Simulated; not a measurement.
A structure of (Ga,In)2O3 alloy cell GaIn3O6 (beta-gallia start) off equilibrium:

```xyz
20
Lattice="0.0000 -3.3334 0.0000 12.8671 0.0000 -3.0393 -0.0298 0.0000 6.3552" Properties=species:S:1:pos:R:3 pbc="T T T"
In     0.9547     0.0000     4.7211
In     7.7859    -1.6667     3.3465
In    11.4851     0.0000    -1.5502
In     5.4491    -1.6667     0.1145
Ga     8.6049     0.0000     0.0524
In     2.0008    -1.6667     1.4762
In     4.4030     0.0000     3.3594
Ga    10.6660    -1.6667     1.7440
O      2.0529     0.0000     0.1221
O      8.7404    -1.6667    -1.1514
O     10.5306     0.0000     2.9477
O      4.3510    -1.6667     4.7135
O      2.1653     0.0000     3.0132
O      8.7231    -1.6667     1.4591
O     10.5479     0.0000     0.3372
O      4.2385    -1.6667     1.8223
O      6.6830     0.0000     0.1730
O     12.7098    -1.6667    -1.4930
O      6.5611     0.0000     3.2893
O     -0.2792    -1.6667     4.6626
```

Calculation: PBE (plane waves to 420 eV, PAW). Scalar-relativistic, without spin–orbit coupling. Its k-point mesh 7×2×4, Fermi–Dirac width 0.01 eV.

Task: What forces act on the atoms (eV/Å, in the order given), and what is the pressure?

Result: 
```csv
atom,Fx,Fy,Fz
In1,-0.272,0.000,0.039
In2,-0.035,0.000,-0.116
In3,0.035,0.000,0.116
In4,0.272,0.000,-0.039
Ga5,-0.040,0.000,0.104
In6,-0.115,0.000,0.008
In7,0.115,0.000,-0.008
Ga8,0.040,0.000,-0.104
O9,0.114,0.000,0.059
O10,0.033,0.000,-0.054
O11,-0.033,0.000,0.054
O12,-0.114,0.000,-0.059
O13,0.117,0.000,-0.050
O14,0.043,0.000,0.053
O15,-0.043,0.000,-0.053
O16,-0.117,0.000,0.050
O17,-0.269,0.000,-0.020
O18,0.000,0.000,0.038
O19,0.000,0.000,-0.038
O20,0.269,0.000,0.020
```

Pressure: -0.76 GPa.
